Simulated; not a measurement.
Start of a relaxation of Zn(Sn,Si)P2 alloy cell SnZn4P8Si3 (chalcopyrite start), prepared with a machine-learned potential:

```xyz
16
Lattice="5.4908 0.0000 0.0000 0.0000 5.4908 0.0000 0.0000 0.0000 10.7894" Properties=species:S:1:pos:R:3 pbc="T T T"
Zn     0.0000     0.0000    -0.1173
Zn     2.7454     2.7454     5.5120
Zn     0.0000     2.7454     2.6974
Zn     2.7454     0.0000     8.0921
Si     0.0000     0.0000     5.5155
Si     2.7454     2.7454    -0.1207
Sn     2.7454     0.0000     2.6973
Si     0.0000     2.7454     8.0921
P      1.2741     1.3799     6.8049
P      4.1278     3.9790     1.1550
P      4.1253     1.4713     9.3792
P      1.2336     4.1083     4.2397
P      1.3629     1.5117     1.1550
P      4.2167     4.1108     6.8049
P      4.2571     1.3825     4.2397
P      1.3655     4.0194     9.3792
```

Computed with PBE (plane waves to 420 eV, PAW). No spin–orbit coupling. Its k-point mesh 4×4×2, Fermi–Dirac width 0.01 eV.

Held fixed: nothing of the cell; free forces relaxed under 0.03 eV/Å.

Q: What does it relax into, and how much energy is released?

A: The energy falls by 0.093 eV, and the end has space group P-4, which the start had and the run cannot lower.

```xyz
16
Lattice="5.4847 0.0000 0.0000 0.0000 5.4847 0.0000 0.0000 0.0000 10.7842" Properties=species:S:1:pos:R:3 pbc="T T T"
Zn     0.0000     0.0000    -0.0968
Zn     2.7424     2.7424     5.4889
Zn     0.0000     2.7424     2.6961
Zn     2.7424     0.0000     8.0882
Si     0.0000     0.0000     5.4748
Si     2.7424     2.7424    -0.0827
Sn     2.7424     0.0000     2.6961
Si     0.0000     2.7424     8.0882
P      1.2819     1.3552     6.7890
P      4.1191     4.0089     1.2072
P      4.0976     1.4605     9.3873
P      1.2665     4.1080     4.1849
P      1.3656     1.4758     1.2072
P      4.2029     4.1295     6.7890
P      4.2182     1.3767     4.1849
P      1.3872     4.0242     9.3873
```
